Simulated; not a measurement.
Unnamed-code run on NaGa (Cm, 4 atoms in the cell): self-consistent single point.

Method: LDA (PW92), default PAW files made with PBE (plane waves; the unnamed code).

```
NaGa
1.0
    3.01918    -3.38665     0.00000
    3.01918     3.38665     0.00000
    0.00000     0.00000     4.88306
Na Ga
2 2
Direct
  0.63461   0.36539   0.26024
  0.36539   0.63461   0.75000
  0.08656   0.91344   0.25000
  0.91344   0.08656   0.75000
```

Reference input (self-consistent single point, DFT, LDA (PW92), plane waves, default PAW files made with PBE): basis.ecutwfc = 30.9 Ry; kpoints.mp_grid.grid = 7 7 7; hamiltonian.xc = lda; hamiltonian.pseudopotentials = {kind: paw} (the program's default PAW files); scf.occupations.method = gaussian; scf.occupations.width = 0.0073 Ry. This run's input differs from it in these lines:

Unnamed-code input:
```diff
@@ -14,3 +14,3 @@
   mp_grid:
-    grid: [7, 7, 7]
+    grid: [5, 5, 5]
 hamiltonian:
@@ -21,4 +21,3 @@
   occupations:
-    method: gaussian
-    width: 0.0073 Ry
+    method: tetrahedron
 output:
```

Log, with long lists cut:

```
SCF iter   1: F=—  HF=-10346.736686 eV  |F-HF|=—  |Δ(HF+E_count)|=         —  Δρ=6.86e-3  dr2=4.07e-2  ethr=1.77e-3  ⟨swp⟩=6.1  Hψ=4304  notcnv=0
all-band conjugate gradients solve this SCF's bands
preconditioner: auto → Kerker (q_TF=auto, 2.380 Å⁻¹)
SCF iter   2: F=—  HF=-10346.722332 eV  |F-HF|=—  |Δ(HF+E_count)|=   1.44e-2  Δρ=3.08e-3  dr2=1.44e-2  ethr=9.25e-5  ⟨swp⟩=2.0  Hψ=2359  notcnv=0  defer=33
SCF iter   3: F=—  HF=-10346.720268 eV  |F-HF|=—  |Δ(HF+E_count)|=   2.06e-3  Δρ=9.93e-4  dr2=2.96e-3  ethr=3.28e-5  ⟨swp⟩=3.1  Hψ=2006  notcnv=0  defer=36
   [... lines left out ...]
SCF iter   7: F=—  HF=-10346.720688 eV  |F-HF|=—  |Δ(HF+E_count)|=   4.97e-6  Δρ=1.87e-5  dr2=3.43e-7  ethr=6.83e-9  ⟨swp⟩=2.2  Hψ=1809  notcnv=0  defer=36
SCF iter   8: F=-10346.720689 eV  HF=-10346.720689 eV  |F-HF|=1.13e-8  |Δ(HF+E_count)|=   1.38e-6  Δρ=4.76e-6  dr2=3.94e-8  ethr=2.27e-10  ⟨swp⟩=5.9  Hψ=4267  notcnv=0
the band table was not solved further: it holds the bands as the self-consistency loop left them (on a frozen-density pass, as that pass's own solve left …
SCF 1 converged in 8 iterations: F = -10346.720689 eV  dr2 = 3.94e-8
Stability not checked (fill_not_monotonic)
Free energy (F): -10346.720689 eV
Internal energy: -10346.721089 eV  (E = F + TS)
E sigma→0 (E₀):  -10346.720689 eV
Entropy (-TS):   0.000399 eV (0.100 meV/atom)
Fermi energy:    4.634435 eV
--- Forces (eV/Å), atoms counted from 1 ---
  atom   1  Na     0.00000000    -0.15604070    -0.07725134
  atom   2  Na    -0.00000000     0.15843883     0.04592943
  atom   3  Ga     0.00000000     0.33220283    -0.00743252
  atom   4  Ga    -0.00000000    -0.33460178     0.03875529
--- Stress (GPa, compression-positive) ---
       -1.203245      -0.000000       0.000000
       -0.000000      -1.312648       0.026188
        0.000000       0.026188      -4.361190
  P = ⅓ Tr σ = -2.2924 GPa (-22.924 kbar)
  The stress holds the Pulay correction. Without it, at fixed plane waves, as pw.x and ABINIT print it: P = -2.3007 GPa
```

The run converged in 8 iterations. Against the reference run the free energy goes down by 2.9 meV/atom, the pressure stays at -2.29 GPa and the largest force goes from 0.228 to 0.337 eV/Å. These are numerical differences from a coarser mesh and another occupation scheme together. In a metal, forces and stress under the tetrahedron method need not agree with the energy, so a smearing scheme is preferable for them. The steady pressure rests on a cancellation: the yy stress goes from -1.54 to -1.31 GPa and the zz stress from -4.12 to -4.36 GPa.

The starting cell comes from a database of computed structures (which also holds hypothetical and non-ambient phases and stackings), without a prior relaxation at this level. Its lattice was rescaled by up to half a per cent. One atom was moved a little off its site on purpose. The unnamed code's pressure includes its estimate of the finite-basis (Pulay) stress.
